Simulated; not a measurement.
Input for (Si,Ge)2N2O alloy cell GeN8O4Si7 (sinoite (Si2N2O type) start):

Input:
```yaml
crystal:
  lattice:
    - [0.000400351, -5.569622279, 0.00174968]
    - [-4.509105324, 2.786680157, -4.928336961]
    - [4.50496421, 2.786033749, -4.924916679]
  atoms:
    - { symbol: Ge, position: [0.214336043, 0.186521407, 0.541639604] }
    - { symbol: Si, position: [0.715923027, 0.686780474, 0.041734115] }
    - { symbol: Si, position: [0.268281897, 0.293260119, 0.942753004] }
    - { symbol: Si, position: [0.760638591, 0.787902357, 0.436661244] }
    - { symbol: Si, position: [0.215527452, 0.54679337, 0.184205386] }
    - { symbol: Si, position: [0.714959411, 0.036816138, 0.689804684] }
    - { symbol: Si, position: [0.266444618, 0.93776816, 0.289008304] }
    - { symbol: Si, position: [0.767890766, 0.438516932, 0.794303515] }
    - { symbol: N, position: [0.059911714, 0.964989621, 0.402678359] }
    - { symbol: N, position: [0.571030877, 0.471598539, 0.91427803] }
    - { symbol: N, position: [0.568148195, 0.6581029, 0.223601579] }
    - { symbol: N, position: [0.067247977, 0.154316823, 0.736958973] }
    - { symbol: N, position: [0.072701825, 0.415412313, 0.97340235] }
    - { symbol: N, position: [0.569008234, 0.911375805, 0.472148486] }
    - { symbol: N, position: [0.58188776, 0.225396548, 0.664661445] }
    - { symbol: N, position: [0.06976366, 0.730478026, 0.151047493] }
    - { symbol: O, position: [0.661558786, 0.881361758, 0.885149389] }
    - { symbol: O, position: [0.162722187, 0.403666487, 0.385002135] }
    - { symbol: O, position: [0.847698466, 0.638690489, 0.63952656] }
    - { symbol: O, position: [0.358858513, 0.144791732, 0.145975345] }
basis:
  ecutwfc: 420
  ecutrho_ratio: 4
  xc_grid: 2
kpoints:
  mp_grid: { grid: [5, 4, 4] }
  band_path: { path: [VBM, CBM], npoints: 4 }
hamiltonian:
  xc: pbe
  dispersion: none
  pseudopotentials: { kind: paw }
scf:
  n_extra_bands: 12
  occupations: { method: fermi_dirac, width: 0.01 }
output:
  forces: true
  stress: true
  eigenstates:
    kpoints:
      - [0.0, 0.0, 0.0]
      - [-0.5, -0.5, 0.0]
      - [-0.5, 0.0, -0.5]
      - [0.0, -0.5, -0.5]
    e_range: [-4.0, 6.0]
    localisation: true
relax:
  f_tol: 0.03
  max_steps: 90
  cell: { stress_tol: 0.15 }
```

The numbers are results of PBE (plane waves to 420 eV, PAW), not measurements. No spin–orbit coupling. Its k-point mesh 5×4×4, Fermi–Dirac width 0.01 eV.

Question: What does the end of the output print (band table and long remarks left out, numbers rounded to eight decimals)?

Answer: 
```
SCF converged after 5 iterations
Free energy (F): -14106.929979 eV
Harris-Foulkes:  -14106.929979 eV  (|F-HF|=1.19e-8)
Internal energy: -14106.929979 eV  (E = F + TS)
E sigma→0 (E₀):  -14106.929979 eV
Fermi energy:    7.482748 eV
--- Per-component energies (eV) ---
  E_band       = -353.714071
  E_kinetic    = 2210.340437
  E_local      = -7618.366762  (includes V_loc(G=0)·N_el)
  E_nonlocal   = 1148.187743
  E_hartree    = 2973.511436
  E_xc         = -1250.148267
  E_vxc        = -1396.636006  (∫ρ·V_xc dr)
  E_paw        = -7273.479572  (= ΣΔE_a)
  E_vpaw       = -644.273552  (= ΣTr[D̂ρ^β])
  E_aug_tail   = 0.011139  (compensation charges beyond the density's cutoff)
  E_ewald      = -4296.986134
  E_smearing   = 0.000000  (= −TS)
  E_closure    = 0.000000  (closes the sum)
  Σ components = -14106.929979   (vs F -14106.929979, Δ=0.00e0)
--- Forces (eV/Å), atoms counted from 1 ---
  atom   1  Ge    -0.00613841    -0.00396155     0.00413714
  atom   2  Si    -0.00050753    -0.00310349     0.00238837
  atom   3  Si     0.01397310     0.01599752     0.00064728
  atom   4  Si     0.01179696    -0.00615303    -0.00106227
  atom   5  Si     0.00310142    -0.00204662     0.01099116
  atom   6  Si     0.00036963    -0.00507832    -0.00301980
  atom   7  Si    -0.01526215     0.01772065     0.00095812
  atom   8  Si    -0.01286126    -0.00129743    -0.00033104
  atom   9  N     -0.00178903    -0.00450827    -0.00031412
  atom  10  N     -0.00711155    -0.00544308    -0.00027990
  atom  11  N     -0.00320321     0.00049694    -0.00844493
  atom  12  N      0.00577527     0.00021646    -0.00487908
  atom  13  N      0.00537251    -0.00852165    -0.00136622
  atom  14  N      0.00605489    -0.00399329     0.00118037
  atom  15  N      0.00409410     0.00498977    -0.00101212
  atom  16  N     -0.00330320    -0.00089312    -0.00576451
  atom  17  O     -0.00139736     0.00045946     0.01426584
  atom  18  O      0.00196270     0.00240460    -0.00731492
  atom  19  O     -0.00207117     0.01747418    -0.00577417
  atom  20  O      0.00114487    -0.01475752     0.00499211
  max |Σ_I F_I| component: 2.70e-6 eV/Å
--- Stress (GPa, compression-positive) ---
       -0.051501       0.004121       0.011482
        0.004120       0.036486      -0.000807
        0.011482      -0.000806      -0.033991
  P = ⅓ Tr σ = -0.0163 GPa (-0.163 kbar)
--- Relaxed structure (4 steps of the walk, 4 accepted, 1 SCFs on fresh bases) ---
  F+E_penalty+E_count = -14106.92997913 eV   max|allowed force component| = 1.772e-2 eV/Å   (the final SCF, on the basis selected at the relaxed cell)
  cell:  # Å, volume = 248.3876 Å³
    - [-0.00237567, -5.58050590, 0.00645754]
    - [-4.52047095, 2.79403900, -4.94161507]
    - [4.50637863, 2.79788582, -4.92654880]
  atoms:
    - { symbol: Ge, position: [0.21201808, 0.18630498, 0.54090165] }
    - { symbol: Si, position: [0.71414597, 0.68644430, 0.04007929] }
    - { symbol: Si, position: [0.26887041, 0.29278839, 0.94315010] }
    - { symbol: Si, position: [0.76118355, 0.78704698, 0.43632781] }
    - { symbol: Si, position: [0.21482083, 0.54641062, 0.18402152] }
    - { symbol: Si, position: [0.71444926, 0.03728886, 0.68969555] }
    - { symbol: Si, position: [0.26690443, 0.93698970, 0.28905007] }
    - { symbol: Si, position: [0.76926817, 0.43781001, 0.79351047] }
    - { symbol: N, position: [0.06164278, 0.96234309, 0.40439189] }
    - { symbol: N, position: [0.57230931, 0.47004865, 0.91452649] }
    - { symbol: N, position: [0.56677858, 0.65937408, 0.22216964] }
    - { symbol: N, position: [0.06575853, 0.15487383, 0.73721534] }
    - { symbol: N, position: [0.07448672, 0.41614647, 0.97268001] }
    - { symbol: N, position: [0.57238093, 0.91323546, 0.47133008] }
    - { symbol: N, position: [0.58199215, 0.22536298, 0.66460500] }
    - { symbol: N, position: [0.06864916, 0.72970673, 0.15180865] }
    - { symbol: O, position: [0.66563138, 0.88198602, 0.88492559] }
    - { symbol: O, position: [0.16743596, 0.40610080, 0.38634160] }
    - { symbol: O, position: [0.84343802, 0.63865562, 0.63993417] }
    - { symbol: O, position: [0.35237576, 0.14562243, 0.14787509] }
```

Cost: around 8 core-minutes (rough).
